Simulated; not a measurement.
Take CsPbCl3 in the cubic perovskite structure (space group Pm-3m, No. 221; a = 5.7356 Å) as the base. Axes: x, y, z lie along the cube axes.

All numbers come from DFT with PBE, PAW potentials and a 420 eV plane-wave cutoff, spin-orbit coupling left out.

Before the change:

```
Quantity            Value
---------  --------------
Pressure         0.00 GPa
Hole mass  0.22 mₑ (at R)
```

Modification: tensile biaxial strain of 1.80 % in the plane normal to [001], as in epitaxy on a mismatched substrate; the out-of-plane cell vector and the atoms relax.

Task: Predict the new energy relative to the base.

Result: The energy rises by 3.9 meV/atom.

Task: What happens to the pressure?

Result: The pressure (mean of the normal stresses, compression positive) goes from zero to -0.58 GPa.

Task: What happens to the out-of-plane strain?

Result: The out-of-plane strain amounts to -0.57 %.

Task: How does this affect the hole mass?

Result: The hole mass changes from 0.22 mₑ (at R) to 0.21 mₑ out of plane, 0.25 mₑ in plane (at R).

With Pb present, leaving out spin-orbit coupling can change the band edges. The levels and masses belong to the bands next to the band gap. Effective masses come from finite differences of ±0.01 Å⁻¹. Whether these cells are dynamically stable was not tested. Many cubic perovskites are stable only at high temperature; tilts and polar distortions were not tested. This is not the structure that CsPbCl3 has at room temperature and ambient pressure.
